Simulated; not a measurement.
A structure of CdI2 on Bi2Se3 (CdI2 octahedral (1T); with Se of the lower layer towards I of the upper; layers strained to one cell) off equilibrium:

```xyz
8
Lattice="4.1256 0.0000 0.0000 -2.0628 3.5728 0.0000 0.0000 0.0000 31.9400" Properties=species:S:1:pos:R:3 pbc="T T T"
Se     0.0000     2.3819     9.0000
Bi     2.0628     1.1909    10.7000
Se     0.0000     0.0000    12.7000
Bi     0.0000     2.3819    14.7000
Se     2.0628     1.1909    16.4000
I      0.0000     2.3819    19.5000
Cd     2.0628     1.1909    21.2200
I      0.0000     0.0000    22.9400
```

These are PBE+D3(BJ) (plane waves to 420 eV, PAW) values and carry that method's errors. Scalar-relativistic, without spin–orbit coupling. Its k-point mesh 9×9×1, Fermi–Dirac width 0.01 eV. A dipole correction is on.

Question: What forces act on the atoms (eV/Å, in the order given)?

Answer: 
| atom | Fx | Fy | Fz |
|---|---|---|---|
| Se1 | 0.000 | 0.000 | 0.806 |
| Bi2 | 0.000 | 0.000 | -0.478 |
| Se3 | 0.000 | 0.000 | 0.009 |
| Bi4 | 0.000 | 0.000 | 0.476 |
| Se5 | 0.000 | 0.000 | -0.794 |
| I6 | 0.000 | 0.000 | -0.374 |
| Cd7 | 0.000 | 0.000 | -0.017 |
| I8 | 0.000 | 0.000 | 0.373 |
